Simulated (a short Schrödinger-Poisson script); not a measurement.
System: symmetric double-gate stack, HfO2 on p-type Si(100), at 300 K.

```csv
layer,material,thickness (nm),Na (cm⁻³)
1,HfO2,11.2,-
2,Si,14,1e15
3,HfO2,11.2,-
```

Constants are typed, rounded textbook-type inputs, not results; the design itself was drawn at random and stands for no fabricated device. HfO2: permittivity 22, conduction-band edge (eV) 1.55, gap (eV) 5.7, electron mass (mₑ) 0.2. Si: permittivity 11.7, conduction-band edge (eV) 0, gap (eV) 1.124, Nv at 300 K (cm⁻³) 3.1e19.

Channel valleys (confinement mass, in-plane density-of-states mass, number): Δ2 0.916, 0.19, 2; Δ4 0.19, 0.417, 4. At the gates, both at one voltage, the conduction-band edge of layer 1 lies 1.68 eV − eVg above the Fermi level of the channel. Gaps are held at their typed values at every temperature. Mesh 0.03 nm at interfaces.

Solved with a short Schrödinger-Poisson script written for these runs: 1D Poisson equation in equilibrium, electrons quantum, Hartree (BenDaniel-Duke, 12 states a valley, the channel's in-plane mass for all, wave functions ending at the dielectric), parabolic valleys, classical holes, full ionisation, no traps, pinning or gate leakage.

The same stack at other levels of the model or other numerical settings:

```
run                                          sheet density of all electrons at Vg = 1.6 V (cm⁻²)  sheet density of all electrons at Vg = 0.4 V (cm⁻²)  capacitance of both gates at Vg = 1.6 V (μF/cm²)  rough cost against the base
-------------------------------------------  ---------------------------------------------------  ---------------------------------------------------  ------------------------------------------------  ---------------------------
base                                                                                     2.56e13                                              4.84e12                                              2.91                      about 1
electrons treated as classical, Boltzmann                                                3.00e13                                              5.86e12                                               ___                         0.04
electrons treated as classical, Fermi-Dirac                                                  ___                                              5.78e12                                               ___                          0.1
mesh six times as coarse                                                                 2.56e13                                              4.84e12                                              2.91                          0.3
```

Question: What belongs in the gaps?

Answer: 
- electrons treated as classical, Fermi-Dirac, capacitance of both gates at Vg = 1.6 V (μF/cm²): 3.17
- electrons treated as classical, Boltzmann, capacitance of both gates at Vg = 1.6 V (μF/cm²): 3.34
- electrons treated as classical, Fermi-Dirac, sheet density of all electrons at Vg = 1.6 V (cm⁻²): 2.89e13

The classical rows ignore confinement, and Boltzmann statistics overrate the density once the band edge passes the Fermi level.
